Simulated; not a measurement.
**What isotropic strain +3.22 % does to SnSe**

Take SnSe in the rock salt structure (space group Fm-3m, No. 225; a = 6.0604 Å) as the base.

It is then changed as follows: an isotropic linear strain of +3.22 %; the atoms relax in the strained cell.

Calculations: DFT with PBE, PAW potentials and a 420 eV plane-wave cutoff, without spin-orbit coupling, earlier PAW set. Settings: 9×9×9 k-points, 0.05 eV Fermi–Dirac smearing.

```csv
quantity,base,changed,shift
volume per atom,27.82 Å³,30.60 Å³,+2.78 Å³
space group,Fm-3m (No. 225),Fm-3m (No. 225),–
shortest interatomic distance,3.030 Å,3.128 Å,+0.098 Å
energy relative to the base (free energy F),0 meV/atom,+35 meV/atom,+35 meV/atom
band gap (uncertain: the edges found look like a band crossing or inverted bands; the changed cell),zero,0.13 eV,–
```

Final structure:

```xyz
2
Lattice="0.0000 3.1278 3.1278 3.1278 0.0000 3.1278 3.1278 3.1278 0.0000" Properties=species:S:1:pos:R:3 pbc="T T T"
Sn     0.0000     0.0000     0.0000
Se     3.1278     3.1278     3.1278
```

Cost of the whole job for the changed cell (relaxation, final SCF and bands): very roughly 5 core-seconds.

No phonon test of stability was made. All final runs are without spin polarisation. Gaps under 0.05 eV, about the width of the smearing, are given as zero. The zero or small gap of SnSe can change with the level of theory.
